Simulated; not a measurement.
Q: Name crystals whose Seebeck coefficient, p-type 1e19 cm⁻³ lies between 430 and 670 μV/K and whose electron conductivity mass lies between 0.25 and 0.39 mₑ, by the program with PBEsol with spin-orbit coupling, rigid bands.

A: Many crystals can fit; among those computed here:
- RbBr (Fm-3m): 474 μV/K, 0.37 mₑ
- MgS (Fm-3m): 434 μV/K, 0.35 mₑ
- SiC (F-43m): 444 μV/K, 0.30 mₑ
- CsBr (Pm-3m): 437 μV/K, 0.30 mₑ
- K₂Te (Fm-3m): 591 μV/K, 0.30 mₑ

Masses are for dilute carriers at 300 K, harmonic means over directions unless an axis is named. Seebeck coefficients are for the stated density at 300 K, with one relaxation time for all states and whether or not that doping can be reached.

Formula and space group known from diffraction (Crystallography Open Database), not checked to be the room-temperature form: K2Te (Fm-3m), RbBr (Fm-3m).
